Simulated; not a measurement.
```yaml
crystal:
  lattice:
    - [33.66085, 0.00000, 0.12397]
    - [16.83043, 19.43410, -1.54960]
    - [0.00000, 0.00000, 2.97523]
  atoms:
    - { symbol: Li, position: [0.06814, 0.12487, 0.06655] }
    - { symbol: Li, position: [0.14911, 0.12456, 0.46346] }
    - { symbol: Li, position: [0.00553, 0.00198, 0.95866] }
    - { symbol: Li, position: [0.09074, 0.99805, 0.30335] }
    - { symbol: Li, position: [0.17240, 0.99729, 0.69464] }
    - { symbol: Li, position: [0.98630, 0.12519, 0.67821] }
    - { symbol: Li, position: [0.30979, 0.12646, 0.24122] }
    - { symbol: Li, position: [0.38983, 0.12780, 0.63588] }
    - { symbol: Li, position: [0.25290, 0.99813, 0.08401] }
    - { symbol: Li, position: [0.33314, 0.99922, 0.47512] }
    - { symbol: Li, position: [0.41351, 0.00009, 0.86271] }
    - { symbol: Li, position: [0.22944, 0.12551, 0.85287] }
    - { symbol: Li, position: [0.18142, 0.38188, 0.42493] }
    - { symbol: Li, position: [0.26267, 0.38220, 0.82469] }
    - { symbol: Li, position: [0.12589, 0.25172, 0.23179] }
    - { symbol: Li, position: [0.20623, 0.25260, 0.61967] }
    - { symbol: Li, position: [0.28553, 0.25483, 0.02440] }
    - { symbol: Li, position: [0.10297, 0.37815, 0.99685] }
    - { symbol: Li, position: [0.05947, 0.63612, 0.78021] }
    - { symbol: Li, position: [0.14458, 0.63221, 0.08460] }
    - { symbol: Li, position: [0.99682, 0.50713, 0.25207] }
    - { symbol: Li, position: [0.07846, 0.50872, 0.87755] }
    - { symbol: Li, position: [0.16000, 0.50964, 0.28155] }
    - { symbol: Li, position: [0.97391, 0.63542, 0.61871] }
    - { symbol: Li, position: [0.55666, 0.12342, 0.36720] }
    - { symbol: Li, position: [0.64315, 0.12159, 0.64504] }
    - { symbol: Li, position: [0.49422, 0.99980, 0.26553] }
    - { symbol: Li, position: [0.57621, 0.99983, 0.64523] }
    - { symbol: Li, position: [0.66101, 0.99962, 0.95066] }
    - { symbol: Li, position: [0.47177, 0.12651, 0.02608] }
    - { symbol: Li, position: [0.43450, 0.37139, 0.49726] }
    - { symbol: Li, position: [0.52097, 0.36702, 0.80042] }
    - { symbol: Li, position: [0.36698, 0.25458, 0.41147] }
    - { symbol: Li, position: [0.45193, 0.25004, 0.76470] }
    - { symbol: Li, position: [0.53866, 0.24520, 0.07655] }
    - { symbol: Li, position: [0.34768, 0.37787, 0.17380] }
    - { symbol: Li, position: [0.31765, 0.61952, 0.71481] }
    - { symbol: Li, position: [0.40305, 0.61518, 0.05509] }
    - { symbol: Li, position: [0.24516, 0.50527, 0.61662] }
    - { symbol: Li, position: [0.33171, 0.49874, 0.93282] }
    - { symbol: Li, position: [0.41796, 0.49256, 0.24204] }
    - { symbol: Li, position: [0.23106, 0.62589, 0.39479] }
    - { symbol: Li, position: [0.19536, 0.87025, 0.91587] }
    - { symbol: Li, position: [0.27647, 0.87047, 0.30537] }
    - { symbol: Li, position: [0.12777, 0.75327, 0.82526] }
    - { symbol: Li, position: [0.21436, 0.74699, 0.14914] }
    - { symbol: Li, position: [0.29924, 0.74269, 0.49749] }
    - { symbol: Li, position: [0.11035, 0.87477, 0.56392] }
    - { symbol: Li, position: [0.81503, 0.12476, 0.12868] }
    - { symbol: Li, position: [0.90114, 0.12545, 0.38071] }
    - { symbol: Li, position: [0.74741, 0.00044, 0.19262] }
    - { symbol: Li, position: [0.83340, 0.00182, 0.43406] }
    - { symbol: Li, position: [0.91940, 0.00289, 0.68257] }
    - { symbol: Li, position: [0.72900, 0.12347, 0.88793] }
    - { symbol: Li, position: [0.69214, 0.36929, 0.24355] }
    - { symbol: Li, position: [0.77865, 0.36894, 0.47760] }
    - { symbol: Li, position: [0.62488, 0.24401, 0.35157] }
    - { symbol: Li, position: [0.71061, 0.24651, 0.57958] }
    - { symbol: Li, position: [0.79691, 0.24722, 0.81259] }
    - { symbol: Li, position: [0.60668, 0.36640, 0.06258] }
    - { symbol: Li, position: [0.56714, 0.61596, 0.13081] }
    - { symbol: Li, position: [0.64840, 0.61725, 0.50958] }
    - { symbol: Li, position: [0.50330, 0.48876, 0.52517] }
    - { symbol: Li, position: [0.58765, 0.48953, 0.75852] }
    - { symbol: Li, position: [0.67404, 0.49042, 0.84849] }
    - { symbol: Li, position: [0.48389, 0.61742, 0.49565] }
    - { symbol: Li, position: [0.43656, 0.87313, 0.09378] }
    - { symbol: Li, position: [0.51743, 0.87191, 0.50590] }
    - { symbol: Li, position: [0.37972, 0.74381, 0.89813] }
    - { symbol: Li, position: [0.45911, 0.74625, 0.30114] }
    - { symbol: Li, position: [0.54068, 0.74381, 0.75893] }
    - { symbol: Li, position: [0.35649, 0.87184, 0.70213] }
    - { symbol: Li, position: [0.94029, 0.38024, 0.14874] }
    - { symbol: Li, position: [0.02158, 0.37996, 0.57090] }
    - { symbol: Li, position: [0.88259, 0.24823, 0.07768] }
    - { symbol: Li, position: [0.96398, 0.25224, 0.42551] }
    - { symbol: Li, position: [0.04517, 0.25228, 0.82510] }
    - { symbol: Li, position: [0.85972, 0.37510, 0.79527] }
    - { symbol: Li, position: [0.80772, 0.62987, 0.15329] }
    - { symbol: Li, position: [0.88846, 0.63527, 0.43293] }
    - { symbol: Li, position: [0.75459, 0.49528, 0.16959] }
    - { symbol: Li, position: [0.83436, 0.50255, 0.48286] }
    - { symbol: Li, position: [0.91450, 0.50844, 0.81726] }
    - { symbol: Li, position: [0.72834, 0.62243, 0.84533] }
    - { symbol: Li, position: [0.68006, 0.87625, 0.24619] }
    - { symbol: Li, position: [0.76498, 0.87854, 0.51320] }
    - { symbol: Li, position: [0.62176, 0.74507, 0.17046] }
    - { symbol: Li, position: [0.70240, 0.74987, 0.53002] }
    - { symbol: Li, position: [0.78398, 0.75573, 0.83654] }
    - { symbol: Li, position: [0.59822, 0.87312, 0.89952] }
    - { symbol: Li, position: [0.93762, 0.88030, 0.97730] }
    - { symbol: Li, position: [0.02374, 0.87992, 0.24464] }
    - { symbol: Li, position: [0.86925, 0.75728, 0.07888] }
    - { symbol: Li, position: [0.95586, 0.75742, 0.27035] }
    - { symbol: Li, position: [0.04124, 0.75826, 0.51725] }
    - { symbol: Li, position: [0.85176, 0.87886, 0.74082] }
```

Relaxed with PBE.

### Question
Which line defects does this cell hold, and where do they run?

### Answer
Li (bcc), 1/2<111> screw dipole: two lines along the third cell vector, Burgers vector (0.00, 0.00, 2.98) Å and its opposite, glide plane {110}, near (x, y) = (10, 11) Å and (28, 11) Å.
